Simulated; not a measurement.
```xyz
6
Lattice="3.3453 0.0000 0.0000 -1.6727 2.8971 0.0000 0.0000 0.0000 26.7340" Properties=species:S:1:pos:R:3 pbc="T T T"
S      1.6727     0.9657     8.8751
Ta     0.0000     0.0000    10.4186
S      0.0000     1.9314    11.9550
S      1.6727     0.9657    14.7786
Ta     0.0000     1.9314    16.3165
S      0.0000     0.0000    17.8594
```

Calculation: PBE+D3(BJ) (plane waves to 420 eV, PAW). Spin–orbit coupling is left out; the runs are not spin-polarised. Its k-point mesh 15×15×1, Fermi–Dirac width 0.05 eV. A dipole correction is on.

Question: Name the layers and their stacking, and give its binding.

Answer: 2 layers of TaS2-1T (undistorted: the 1×1 cell leaves out its charge-density wave), started at antiparallel, shifted by (1/3,2/3) (facing atoms over hollows or bridges).
```
Property                                                               Result
-----------------------------------------------------------  ----------------
step of the vacuum level across the stack (top less bottom)          +0.01 eV
interaction energy of the frozen layers                          -33.0 meV/Å²
interaction energy without the D3 term at this geometry           +4.8 meV/Å²
work functions of the lower and upper faces                  5.11 and 5.12 eV
```
